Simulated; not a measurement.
Levels about the gap of amorphous Hf$_{10}$Si$_{10}$O$_{31}$N$_{6}$ (57 atoms in a cell of 765 Å³, 5.74 g/cm³; zone centre alone, so wide bands show as single levels with stretches between that a denser mesh fills), at the geometry that PBE relaxed, where it gives 0.0 GPa on a denser mesh. The participation number counts the atoms over which a state spreads; weights are charges in smoothed Voronoi cells. The levels come from a single point, so bond lengths are those of that geometry. Method of the levels: PBE, scalar-relativistic without spin-orbit coupling. Sampling: the zone centre alone; Fermi-Dirac width 0.02 eV; no spin polarisation. At PBE the levels at the filled edge of the gap are localised (band-tail or defect states).

A CHGNet melt-quench gave the starting glass, which DFT then relaxed. O and N atoms were pushed apart under 1.9 Å during the dynamics, to hinder bonds among them. The hot cell started wider than the set density and was brought back towards it in steps. It is the lowest in DFT energy of 2 quenches. It is a model cell: composition and starting density were chosen by hand, and all elements were melted together. No dispersion term was used. Its density started from a set value of 5.73 and ended at 5.74 g/cm³. The quench (nominally 300 K/ps over its main leg) was far faster than any real one, so the model tends to hold more defects than a real film. A cell of this size samples the disorder only roughly. The volume was free in the relaxation, at fixed shape. Stress components on the final sampling reach 5.0 GPa. On a 2×2×2 Γ-centred mesh force components of up to 0.15 eV/Å stay, since the relaxation ran on the zone centre alone.

```json
[
 {"E - E(highest filled), eV": "-0.63", "filling": "filled", "participation number": "17.6", "largest on": "N, 3 neighbours", "weight N": "0.41", "weight O": "0.49", "weight Hf": "0.07", "weight Si": "0.03"},
 {"E - E(highest filled), eV": "-0.54", "filling": "filled", "participation number": "10.4", "largest on": "O, 3 neighbours", "weight N": "0.47", "weight O": "0.42", "weight Hf": "0.06", "weight Si": "0.04"},
 {"E - E(highest filled), eV": "-0.50", "filling": "filled", "participation number": "10.0", "largest on": "N, 4 neighbours", "weight N": "0.29", "weight O": "0.61", "weight Hf": "0.08", "weight Si": "0.02"},
 {"E - E(highest filled), eV": "-0.25", "filling": "filled", "participation number": "7.2", "largest on": "N, 3 neighbours", "weight N": "0.61", "weight O": "0.27", "weight Hf": "0.08", "weight Si": "0.04"},
 {"E - E(highest filled), eV": "-0.13", "filling": "filled", "participation number": "6.4", "largest on": "N, 4 neighbours", "weight N": "0.54", "weight O": "0.36", "weight Hf": "0.09", "weight Si": "0.01"},
 {"E - E(highest filled), eV": "-0.08", "filling": "filled", "participation number": "7.4", "largest on": "N, 3 neighbours", "weight N": "0.53", "weight O": "0.37", "weight Hf": "0.08", "weight Si": "0.02"},
 {"E - E(highest filled), eV": "0.00", "filling": "filled", "participation number": "6.0", "largest on": "N, 3 neighbours", "weight N": "0.62", "weight O": "0.29", "weight Hf": "0.04", "weight Si": "0.04"},
 {"E - E(highest filled), eV": "3.50", "filling": "empty", "participation number": "23.3", "largest on": "Hf, 5 neighbours", "weight N": "0.09", "weight O": "0.37", "weight Hf": "0.46", "weight Si": "0.08"},
 {"E - E(highest filled), eV": "3.55", "filling": "empty", "participation number": "14.5", "largest on": "Hf, 6 neighbours", "weight N": "0.11", "weight O": "0.29", "weight Hf": "0.57", "weight Si": "0.03"},
 {"E - E(highest filled), eV": "3.79", "filling": "empty", "participation number": "16.0", "largest on": "Hf, 6 neighbours", "weight N": "0.10", "weight O": "0.30", "weight Hf": "0.55", "weight Si": "0.05"},
 {"E - E(highest filled), eV": "3.99", "filling": "empty", "participation number": "19.0", "largest on": "Hf, 5 neighbours", "weight N": "0.10", "weight O": "0.32", "weight Hf": "0.54", "weight Si": "0.05"},
 {"E - E(highest filled), eV": "4.09", "filling": "empty", "participation number": "13.0", "largest on": "Hf, 6 neighbours", "weight N": "0.08", "weight O": "0.28", "weight Hf": "0.60", "weight Si": "0.04"},
 {"E - E(highest filled), eV": "4.20", "filling": "empty", "participation number": "17.6", "largest on": "Hf, 5 neighbours", "weight N": "0.10", "weight O": "0.31", "weight Hf": "0.54", "weight Si": "0.05"},
 {"E - E(highest filled), eV": "4.36", "filling": "empty", "participation number": "17.0", "largest on": "Hf, 6 neighbours", "weight N": "0.04", "weight O": "0.33", "weight Hf": "0.58", "weight Si": "0.05"}
]
```

Most localised among these is the filled level at +0.00 eV, on a N atom, which has 3 neighbours (Si 1.70 Å, Si 1.72 Å, Hf 2.08 Å).
